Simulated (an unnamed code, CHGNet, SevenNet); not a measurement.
AlB2-type AlB2: properties by level of theory

Reference values: lattice constant a 3.006 Å (measured, 300 K, not corrected to a static lattice, Al-deficient sample, Al0.89B2; as tabulated in Loa et al. (2002), arXiv:cond-mat/0206051); lattice parameter c 3.255 Å (measured, 300 K, no zero-point or thermal correction, Al-deficient sample, Al0.89B2; as tabulated in Loa et al. (2002), arXiv:cond-mat/0206051).

```tsv
level (code)	equilibrium lattice constant a (Å)	c axis length (Å)
CHGNet 0.3.0	3.007	3.265
CHGNet-r²SCAN	___	3.331
SevenNet-l3i5	3.007	___
PBE (unnamed code)	3.007	3.290
r²SCAN (unnamed code)	2.993	___
Hartree–Fock (unnamed code)	3.016	___
```

**Question.** What belongs in the gaps?

**Answer.** 
- CHGNet-r²SCAN, equilibrium lattice constant a (Å): 3.001
- SevenNet-l3i5, c axis length (Å): 3.278
- r²SCAN (unnamed code), c axis length (Å): 3.270
- Hartree–Fock (unnamed code), c axis length (Å): 3.318

Differences from the reference values (errors of the level alone only where the reference is corrected to a static lattice):

```
level          lattice constant a (%)  lattice parameter c (%)
-------------  ----------------------  -----------------------
CHGNet 0.3.0                    +0.03                    +0.31
CHGNet-r²SCAN                   -0.17                    +2.33
SevenNet-l3i5                   +0.03                    +0.71
PBE                             +0.03                    +1.08
r²SCAN                          -0.43                    +0.46
Hartree–Fock                    +0.33                    +1.94
```

Nearest: lattice constant a, not ranked (reference at room or unstated temperature); lattice parameter c, not ranked (reference at room or unstated temperature).

Machine-learned potentials (CHGNet 0.3.0, CHGNet-r²SCAN, SevenNet-l3i5) are trained on DFT data: a solid inside that data is no test of them.

The unnamed code's density-functional and Hartree–Fock values are scalar-relativistic unless marked +SOC, with PAW data made under PBE.

Differences are worked out from the printed values.
